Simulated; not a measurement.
Results of HSE06-D3(BJ) (plane waves, PAW) for 1T (CdI2-type) GeI2 (model structure).

Rigid layers of the crystal as relaxed at this level are moved apart or together:

```csv
run,k mesh,layer repeat (Å),energy against free layers (meV/Å²),gap on the mesh (eV)
1,6×6×6,6.63,-20.56,2.434
2,6×6×6,6.83,-20.53,2.572
3,6×6×6,7.23,-18.06,2.645
4,6×6×6,7.83,-12.89,2.711
5,6×6×4,9.83,-3.26,2.791
```

The energies at 6.63 and 6.83 Å are nearly equal, and the stress along the layer normal changes sign between them (compressed at 6.63 Å, stretched at 6.83 Å), so the minimum lies between these two points.

Spin–orbit coupling is not included.

A model structure was made by putting elements into a prototype or built by hand; it is no filed structure, need not be a known phase, and can be a saddle point held by its symmetry.
